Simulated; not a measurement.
Response to strain in BaTiO3

Consider BaTiO₃ (space group P4mm, No. 99).

```
CELL_PARAMETERS angstrom
      3.97275     0.00000     0.00000
      0.00000     3.97275     0.00000
      0.00000     0.00000     4.11229
ATOMIC_POSITIONS crystal
  Ti 0.50000 0.50000 0.45228
  Ba 0.00000 0.00000 0.93419
  O  0.50000 0.50000 0.89527
  O  0.50000 0.00000 0.41213
  O  0.00000 0.50000 0.41213
```

Cartesian axes are those of the cell as printed.

Strains are applied to the cell and any free atomic positions relax; under biaxial strain the out-of-plane vector relaxes too; under stress the whole cell relaxes.

Computed with r2SCAN (plane waves to 500 eV, PAW, no spin-orbit coupling), earlier PAW set.

Candidates:
(a) biaxial strain +4.12 %, plane normal [001], relaxed out of plane
(b) isotropic strain +3.88 %
(c) biaxial strain −4.36 %, plane normal [001], relaxed out of plane
(d) biaxial strain +2.06 %, plane normal [001], relaxed out of plane
(e) uniaxial stress, 1 GPa compression along z

Notes on the quantities. energy relative to the base: free energy F.

Problem. Order them by energy relative to the base, highest first.

Solution. (b) isotropic strain +3.88 % (+67 meV/atom), (c) biaxial strain −4.36 %, plane normal [001], relaxed out of plane (+41 meV/atom), (a) biaxial strain +4.12 %, plane normal [001], relaxed out of plane (+37 meV/atom), (d) biaxial strain +2.06 %, plane normal [001], relaxed out of plane (+9.5 meV/atom), (e) uniaxial stress, 1 GPa compression along z (+0.4 meV/atom)

All structures kept the P4mm symmetry, so the polarisation stays along z. Under tensile biaxial strain, BaTiO₃ tends to polarise in the plane instead; such states were not tried and would lower the energies of (a) and (d). The final runs are not spin-polarised.

The program is a first-principles code.
